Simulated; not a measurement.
Structures of equal composition on the (0001) surface of hcp Ru: a pseudomorphic layer of Cr in the host's stacking; a pseudomorphic layer of Cr in the other hollow. The slabs share one bottom face, and each structure is named by its start. These are constructed structures in small cells; real faces may alloy, dewet or reconstruct in larger ones, and not all known structures of the face are among them. Slabs of about 11 Å, Fermi-Dirac smearing of 0.1 eV. Bottom of the slabs: a bare face, its two planes held. Relaxed from the named starts with such symmetry as they have, on meshes of like density; energies extrapolated to zero smearing; spin only where a row says so; no spin-orbit coupling, no U. Both runs started with spin but lost all their moments, so the energies are those of non-magnetic Cr layers; antiferromagnetic order within the layer doesn't fit the 1x1 cell and was not tried, and it could change the energies.

All values below come from PBE (plane waves to 420 eV, PAW).

### Question
Rank these by energy per 1x1 cell (lowest first), as PBE gives it.

### Answer
a pseudomorphic layer of Cr in the host's stacking (0.000 eV [spin start, ended non-magnetic]), a pseudomorphic layer of Cr in the other hollow (0.119 eV [spin start, ended non-magnetic])
